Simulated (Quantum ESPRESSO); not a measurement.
Quantum ESPRESSO 7.5, DFT, PBE, plane waves, SSSP 1.1.2 efficiency PBE: Cu(111) slab of 7 layers, 1x1, atoms displaced (Cu7), unrelaxed, 7 atoms. Basis and mesh were picked for this test and aren't claimed converged.

```
Item                                                    Result
----------------------------  --------------------------------
cell                          2.56, 2.56, 21.52 Å; 90, 90, 60°
distance to the nearest atom                    2.41 to 2.56 Å
task                                                       scf
k mesh                                                   6×6×1
ecutwfc                                                  45 Ry
ecutrho                                                 360 Ry
occupations                                           smearing
smearing                                                    mv
degauss                                                0.02 Ry
conv_thr                                              7e-09 Ry
tprnfor                                                   true
tstress                                                  false
k-point pools (-nk)                                          8
diagonalization                                david (default)
k-points computed                                           20
bands                                                       80
electrons                                                  133
G-vectors of the density                                 95075
FFT grid                                             30×30×250
```

One run each.

All on 8 ranks. Base settings, kept where nothing else is said: mixing_mode = plain (default), mixing_beta = 0.7 (default), mixing_ndim = 8 (default). The settings tried:
- mixing_mode = local-TF, mixing_beta = 0.2
- mixing_beta = 0.2
- mixing_mode = local-TF, mixing_beta = 0.4
- mixing_mode = local-TF
- mixing_ndim = 2
- mixing_beta = 1
- the base settings
- mixing_mode = TF, mixing_beta = 0.2
- mixing_mode = TF
- mixing_beta = 0.4
- mixing_mode = local-TF, mixing_beta = 0.1
- mixing_beta = 0.1
- mixing_mode = TF, mixing_beta = 0.4
- mixing_mode = TF, mixing_beta = 0.1
- mixing_mode = TF, mixing_beta = 1

**Question.** Name the extremes by SCF iterations: fewest, most, and any that don't converge.

**Answer.** Fewest SCF iterations, with those close behind: mixing_mode = local-TF, mixing_beta = 0.4 (17); mixing_mode = local-TF (18); mixing_mode = local-TF, mixing_beta = 0.2 (20). Most among those that reach the base run's result: mixing_beta = 1 (78). No count from: mixing_ndim = 2 (unfinished when stopped at the time that we allowed, after 25 SCF iterations). All the others converged.

```csv
setting,SCF iterations,end
"mixing_mode = local-TF, mixing_beta = 0.4",17,converged
mixing_mode = local-TF,18,converged
"mixing_mode = local-TF, mixing_beta = 0.2",20,converged
mixing_beta = 0.1,28,converged
"mixing_mode = local-TF, mixing_beta = 0.1",28,converged
mixing_beta = 0.2,30,converged
"mixing_mode = TF, mixing_beta = 0.4",32,converged
mixing_beta = 0.4,33,converged
"mixing_mode = TF, mixing_beta = 0.2",33,converged
mixing_mode = TF,33,converged
the base settings,41,converged
"mixing_mode = TF, mixing_beta = 1",41,converged
"mixing_mode = TF, mixing_beta = 0.1",54,converged
mixing_beta = 1,78,converged
```

2 planned settings were not run, for want of time.
